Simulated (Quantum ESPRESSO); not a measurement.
Worked example: zone-centre phonon calculation of Si2Ni (Fm-3m, 3 atoms in the cell) in Quantum ESPRESSO.

Level of theory: PBE, SSSP 1.1.2 efficiency (PBE) pseudopotentials (plane waves; Quantum ESPRESSO).

```yaml
crystal:
  lattice:
    - [0.00000, 2.71578, 2.71578]
    - [2.71578, 0.00000, 2.71578]
    - [2.71578, 2.71578, 0.00000]
  atoms:
    - { symbol: Si, position: [0.25000, 0.25000, 0.25000] }
    - { symbol: Si, position: [0.75000, 0.75000, 0.75000] }
    - { symbol: Ni, position: [0.00000, 0.00000, 0.00000] }
```

Reference input (self-consistent single point, DFT, PBE, plane waves, SSSP 1.1.2 efficiency (PBE) pseudopotentials): ecutwfc = 50 Ry; ecutrho = 400 Ry; occupations = smearing; smearing = gauss; degauss = 0.0036749 Ry; potentials = {Si: Si.pbe-n-rrkjus_psl.1.0.0.UPF, Ni: ni_pbe_v1.4.uspp.F.UPF}; K_POINTS = automatic 11 11 11 0 0 0; conv_thr = 1e-10 Ry; mixing_beta = 0.3. This run's input differs from it in these lines:

```diff
@@ -12,4 +12,4 @@
    ntyp = 2,
-   ecutwfc = 50,
-   ecutrho = 400,
+   ecutwfc = 35,
+   ecutrho = 280,
    occupations = 'smearing',
```

Step 2 (ph.x):

```fortran
phonons at the zone centre
&INPUTPH
   prefix = 'si2ni',
   outdir = './work',
   tr2_ph = 1.0d-14,
   fildyn = 'dyn.G',
/
0.0 0.0 0.0
```

Step 3 (dynmat.x):

```fortran
&INPUT
   fildyn = 'dyn.G',
   asr = 'crystal',
/
```

The program printed (abridged):

Output of step 1:

```
     Self-consistent Calculation

     iteration #  1     ecut=    35.00 Ry     beta= 0.30

     total energy              =    -349.21902889 Ry
     estimated scf accuracy    <      51.97162996 Ry

     iteration #  2     ecut=    35.00 Ry     beta= 0.30

     total energy              =    -366.15183897 Ry
     estimated scf accuracy    <      18.07806646 Ry

     iteration #  3     ecut=    35.00 Ry     beta= 0.30

     total energy              =    -366.30747254 Ry
     estimated scf accuracy    <       4.33366157 Ry

   [... 22 blocks of this kind left out ...]

     iteration # 26     ecut=    35.00 Ry     beta= 0.30

     total energy              =    -366.16835157 Ry
     estimated scf accuracy    <          2.3E-09 Ry

     iteration # 27     ecut=    35.00 Ry     beta= 0.30
     End of self-consistent calculation

     the Fermi energy is    12.9139 ev

!    total energy              =    -366.16835157 Ry
     estimated scf accuracy    <          1.3E-12 Ry
     smearing contrib. (-TS)   =      -0.00011431 Ry
     internal energy E=F+TS    =    -366.16823725 Ry

     convergence has been achieved in  27 iterations

     Forces acting on atoms (cartesian axes, Ry/au):

     atom    1 type  1   force =    -0.00000000    0.00000000    0.00000000
   [... zero for the other atoms too ...]

     Total force =     0.000000     Total SCF correction =     0.000000

          total   stress  (Ry/bohr**3)                   (kbar)     P=     -117.76
  -0.00080050   0.00000000   0.00000000         -117.76        0.00        0.00
   0.00000000  -0.00080050   0.00000000            0.00     -117.76        0.00
   0.00000000   0.00000000  -0.00080050            0.00        0.00     -117.76

   JOB DONE.
```

Output of step 2:

```
     Reading xml data from directory:

     ./work/si2ni.save/

     G-vector sticks info
     --------------------
     sticks:   dense  smooth     PW     G-vecs:    dense   smooth      PW
     Sum        1027     511    163                21547     7631    1411

     Reading collected, re-writing distributed wavefunctions in ./work/

     Number and degeneracy of irreps per q-point
       N         xq(1)         xq(2)         xq(3)   N irreps
       1   0.000000000   0.000000000   0.000000000       3
        3   3   3

     Calculation of q =    0.0000000   0.0000000   0.0000000

     phonons at the zone centre

     bravais-lattice index     =            0
     lattice parameter (alat)  =       7.2579  a.u.
     unit-cell volume          =     270.3394 (a.u.)^3
   [... lines left out ...]
     Q(r) pseudized with 10 coefficients,  rinner =    0.980   0.980   0.980
                                                       0.980   0.980

     Mode symmetry, O_h (m-3m)  point group:

     Atomic displacements:
     There are    3 irreducible representations

     Representation     1      3 modes -  To be done

     Representation     2      3 modes -  To be done

     Representation     3      3 modes -  To be done

     Alpha used in Ewald sum =   2.7000
     Representation #   1 modes #   1   2   3

     Self-consistent Calculation

      iter #   1   av.it.:   6.9
      thresh= 1.000E-02 alpha_mix =  0.700 |ddv_scf|^2 =  4.378E-08

      iter #   2   av.it.:  17.1
      thresh= 2.092E-05 alpha_mix =  0.700 |ddv_scf|^2 =  4.035E-09

   [... 2 blocks of this kind left out ...]

      iter #   5   av.it.:  17.9
      thresh= 3.708E-08 alpha_mix =  0.700 |ddv_scf|^2 =  1.697E-15
     End of self-consistent calculation

     Convergence has been achieved

     Representation #   2 modes #   4   5   6

     Self-consistent Calculation

      iter #   1   av.it.:  12.1
      thresh= 1.000E-02 alpha_mix =  0.700 |ddv_scf|^2 =  1.082E-05

      iter #   2   av.it.:  18.4
      thresh= 3.290E-04 alpha_mix =  0.700 |ddv_scf|^2 =  7.616E-07

   [... 3 blocks of this kind left out ...]

      iter #   6   av.it.:  18.0
      thresh= 4.770E-08 alpha_mix =  0.700 |ddv_scf|^2 =  1.436E-15

     End of self-consistent calculation

     Convergence has been achieved

     Representation #   3 modes #   7   8   9

     Self-consistent Calculation

      iter #   1   av.it.:   6.1
      thresh= 1.000E-02 alpha_mix =  0.700 |ddv_scf|^2 =  1.956E-08

      iter #   2   av.it.:  17.1
      thresh= 1.399E-05 alpha_mix =  0.700 |ddv_scf|^2 =  1.738E-09

   [... lines left out ...]
     freq (    7) =       9.805493 [THz] =     327.076048 [cm-1]
     freq (    8) =       9.805493 [THz] =     327.076048 [cm-1]
     freq (    9) =       9.805493 [THz] =     327.076048 [cm-1]
 **************************************************************************

     Mode symmetry, O_h (m-3m)  point group:

     freq (   1-   3) =        -12.7  [cm-1]   --> T_1u G_15  G_4- I
     freq (   4-   6) =        301.0  [cm-1]   --> T_1u G_15  G_4- I
     freq (   7-   9) =        327.1  [cm-1]   --> T_2g G_25' G_5+ R
   JOB DONE.
```

Output of step 3:

```
     diagonalizing the dynamical matrix ...

 q =      0.00000000     0.00000000     0.00000000
 **************************************************************************
     freq (    1) =      -0.000000 [THz] =      -0.000002 [cm-1]
 (  0.014786   0.000000    -0.261253   0.000000    -0.514647   0.000000   )
 (  0.014786   0.000000    -0.261253   0.000000    -0.514647   0.000000   )
 (  0.014786   0.000000    -0.261253   0.000000    -0.514647   0.000000   )
     freq (    2) =       0.000000 [THz] =       0.000003 [cm-1]
 ( -0.576555   0.000000    -0.030274   0.000000    -0.001197   0.000000   )
 ( -0.576555   0.000000    -0.030274   0.000000    -0.001197   0.000000   )
 ( -0.576555   0.000000    -0.030274   0.000000    -0.001197   0.000000   )
     freq (    3) =       0.000000 [THz] =       0.000004 [cm-1]
 ( -0.026444   0.000000     0.513969   0.000000    -0.261668   0.000000   )
 ( -0.026444   0.000000     0.513969   0.000000    -0.261668   0.000000   )
 ( -0.026444   0.000000     0.513969   0.000000    -0.261668   0.000000   )
     freq (    4) =       9.022744 [THz] =     300.966356 [cm-1]
 (  0.556341   0.000000    -0.182858   0.000000     0.000000   0.000000   )
   [... lines left out ...]
     freq (    8) =       9.805493 [THz] =     327.076045 [cm-1]
 (  0.707105   0.000000    -0.001455   0.000000    -0.000637   0.000000   )
 ( -0.707105   0.000000     0.001455   0.000000     0.000637   0.000000   )
 ( -0.000000   0.000000    -0.000000   0.000000     0.000000   0.000000   )
     freq (    9) =       9.805493 [THz] =     327.076045 [cm-1]
 (  0.001572   0.000000     0.681484   0.000000     0.188618   0.000000   )
 ( -0.001572   0.000000    -0.681484   0.000000    -0.188618   0.000000   )
 (  0.000000   0.000000     0.000000   0.000000     0.000000   0.000000   )
 **************************************************************************
```

The run converged in 27 iterations. 

Summary of the result:
| Quantity | Result |
|---|---|
| Free energy E − TS | -4981.9742 eV |
| Fermi level (on the code's own zero) | 12.91 eV |
| Pressure | -11.78 GPa |
| Zone-centre frequencies (cm⁻¹; negative means imaginary) | 0, 0, 0, 301, 301, 301, 327, 327, 327 |

The starting cell comes from a database of computed structures (which also holds hypothetical and non-ambient phases and stackings), without a prior relaxation at this level. Its lattice was rescaled by a random factor within 2.5 % of one. Spin polarisation is off. The pressure of about -12 GPa comes mostly from the low cutoff, not from the volume: with the reference input (50 and 400 Ry) the same cell gives +1.33 GPa.
